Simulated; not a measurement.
**Si3Ru2 (Pbcn, No. 60): band gap by level of theory**

No measured value is used here.

```json
[
 {"level (code)": "LDA", "value (eV)": "0.53"},
 {"level (code)": "PBEsol", "value (eV)": "0.54"},
 {"level (code)": "r²SCAN", "value (eV)": "0.66"},
 {"level (code)": "r²SCAN-D4", "value (eV)": "0.67"},
 {"level (code)": "r²SCAN+rVV10", "value (eV)": "0.67"}
]
```

Computed values are for a static lattice. Levels without +SOC have no spin–orbit coupling; where heavier elements are present it shifts gaps, mostly down, and can invert bands.  LDA, PBEsol, r²SCAN, r²SCAN-D4, r²SCAN+rVV10: the gap is read on the k mesh or supercell of the run alone and can be too large. LDA, PBEsol, r²SCAN, r²SCAN-D4, r²SCAN+rVV10: the relaxation could not lower the start's symmetry, so the cell can be a saddle point above a distorted one. Each level is taken at its own relaxed cell. The program's density-functional and Hartree–Fock values are scalar-relativistic unless marked +SOC, with PAW data made under PBE.

The program is a code for electronic structure.
